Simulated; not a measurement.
Start from Cu2SiSe3 (space group Cc, No. 9; a cell from a computed database, its experimental status unchecked).

```
CELL_PARAMETERS angstrom
      3.37217    -5.91634     0.00000
      3.37217     5.91634     0.00000
     -2.15729     0.00000     6.41641
ATOMIC_POSITIONS crystal
  Si 0.11405 0.94434 0.52382
  Si 0.94434 0.11405 0.02382
  Cu 0.76811 0.25839 0.50255
  Cu 0.25839 0.76811 0.00255
  Cu 0.41489 0.58720 0.50014
  Cu 0.58720 0.41489 0.00014
  Se 0.30184 0.47226 0.12355
  Se 0.47226 0.30184 0.62355
  Se 0.13406 0.64903 0.62760
  Se 0.64903 0.13406 0.12760
  Se 0.96904 0.81097 0.14383
  Se 0.81097 0.96904 0.64383
```

Cartesian axes are those of the cell as printed.

(Cell as relaxed with PBE.)

Levels (PAW): PBE (420 eV, spin-orbit coupling left out); PBEsol (420 eV, scalar-relativistic without spin-orbit coupling).

Each level relaxes its own structure.

```json
[
 {"base": "volume per atom", "PBE": "21.34 Å³", "PBEsol": "20.26 Å³"}
]
```

It is then changed as follows: compressive biaxial strain of 0.73 % in the plane normal to [001], as in epitaxy on a mismatched substrate; the out-of-plane cell vector and the atoms relax.

```tsv
quantity	PBE	PBEsol
out-of-plane strain	+0.51 %	___
pressure (mean of the normal stresses, compression positive)	0.64 GPa	___
shortest interatomic distance	2.284 Å	___
```

**Question.** What does PBEsol give?

**Answer.** 
- out-of-plane strain, PBEsol: +0.56 %
- pressure (mean of the normal stresses, compression positive), PBEsol: 0.72 GPa
- shortest interatomic distance, PBEsol: 2.265 Å

PBE's out-of-plane strain lies 0.05 % below PBEsol's; PBE's pressure lies 0.08 GPa below PBEsol's; PBE's shortest interatomic distance lies 0.019 Å above PBEsol's (0.8 %). Neither level is exact; PBEsol is the comparison here, not a measurement.

Stability against distortions was not tested. All final runs are without spin polarisation.
